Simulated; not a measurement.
Results of PBE-D4 (PAW) for Ta₂N (P-31m, No. 162; cell taken from a computed entry).

Settings: plane-wave cutoff 500 eV, scalar-relativistic PAW data made under PBE.

Computed at the level's own relaxed cell.

Question: Predict the equilibrium volume per atom, lattice constant a and lattice parameter c.

Answer: 
equilibrium volume per atom: 13.29 Å³/atom
lattice constant a: 5.291 Å
lattice parameter c: 4.935 Å

Note: the relaxation could not lower the start's symmetry, so the cell can be a saddle point above a distorted one.

Spin–orbit coupling is not included.

Computing time: roughly 7 core-minutes.
